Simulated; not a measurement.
# Short convergence ladders for Cu3AsSe4 (I-42m, 8 atoms in the cell)

```yaml
crystal:
  lattice:
    - [-2.77140, 2.77140, 5.50851]
    - [2.77140, -2.77140, 5.50851]
    - [2.77140, 2.77140, -5.50851]
  atoms:
    - { symbol: Cu, position: [0.25000, 0.75000, 0.50000] }
    - { symbol: Cu, position: [0.75000, 0.25000, 0.50000] }
    - { symbol: Cu, position: [0.50000, 0.50000, 0.00000] }
    - { symbol: As, position: [0.00000, 0.00000, 0.00000] }
    - { symbol: Se, position: [0.87509, 0.38261, 0.00000] }
    - { symbol: Se, position: [0.61739, 0.61739, 0.49248] }
    - { symbol: Se, position: [0.38261, 0.87509, 0.00000] }
    - { symbol: Se, position: [0.12491, 0.12491, 0.50752] }
```

Base method: LDA (PW92), default PAW files made with PBE (plane waves).

Base settings: basis.ecutwfc = 420 eV; kpoints.mp_grid.grid = 4 4 4; hamiltonian.xc = lda; hamiltonian.pseudopotentials = {kind: paw} (the program's default PAW files); scf.occupations.method = fermi_dirac; scf.occupations.width = 0.1 eV.

Core times come from one kind of shared machine, to one figure; runs under 30 s give none.

**Zone-centre phonons against the cutoff**

In this ladder: phonons.method = dfpt.

The mesh stays at the base's, so the ladder's end is converged at best in this setting alone.

Frequencies are those of the unrelaxed cell, without the LO-TO term of polar crystals.

Only quantities that move along the ladder and can be compared are tabulated.

```tsv
basis.ecutwfc	highest zone-centre frequency (cm⁻¹)	lowest optical frequency (cm⁻¹)	core time / last (rough)
210 eV	242.6	36.1	0.2
295 eV	231.4	61.8	0.5
355 eV	230.7	66.8	0.7
420 eV	230.8	67.2	1
```

Coarsest basis.ecutwfc that holds the lowest optical frequency within 1 cm⁻¹ of the last step, with all finer ones: 355 eV; the step before is off by 5.5 cm⁻¹.

Coarsest basis.ecutwfc that holds the highest zone-centre frequency within 10 cm⁻¹ of the last step, with all finer ones: 295 eV; the step before is off by 12 cm⁻¹.

**The force threshold of a relaxation**

On Cu₃AsSe₄ (Fmm2, 8 atoms in the cell): one atom moved by 0.15 angstrom.

In this ladder: relax = atoms.

The mesh stays at the base's, so the ladder's end is converged at best in this setting alone.

Only quantities that move along the ladder and can be compared are tabulated.

```csv
relax.f_tol,free energy less the last step's (meV/atom),largest force left (eV/Å),relaxation steps,core time / last (rough)
0.2 eV/Å,0.17,0.0722,3,0.6
0.05 eV/Å,0.01,0.0190,4,0.8
0.02 eV/Å,0.00,0.0009,5,0.9
0.005 eV/Å,0.00,0.0010,5,1
0.001 eV/Å,0.00,0.0011,6,1
```

In the last row the largest force left, 0.0011 eV/Å, is still slightly above the threshold of 0.001 eV/Å, so that row doesn't show forces converged to its threshold.

Coarsest relax.f_tol that holds the free energy within 0.1 meV/atom of the last step, with all finer ones: 0.05 eV/Å; the step before is off by 0.17 meV/atom.

Coarsest relax.f_tol that holds the largest force left within 0.005 eV/Å of the last step, with all finer ones: 0.02 eV/Å; the step before is off by 0.018 eV/Å.

On the base run: the starting cell comes from a database of computed structures (which also holds hypothetical and non-ambient phases and stackings), without a prior relaxation at this level. Its lattice was rescaled by up to half a per cent. Spin polarisation is off. The run gives no clean gap (levels at the Fermi energy touch, overlap or are partly filled at this smearing), which alone does not show that the compound is a metal.

Keys are those of the program.
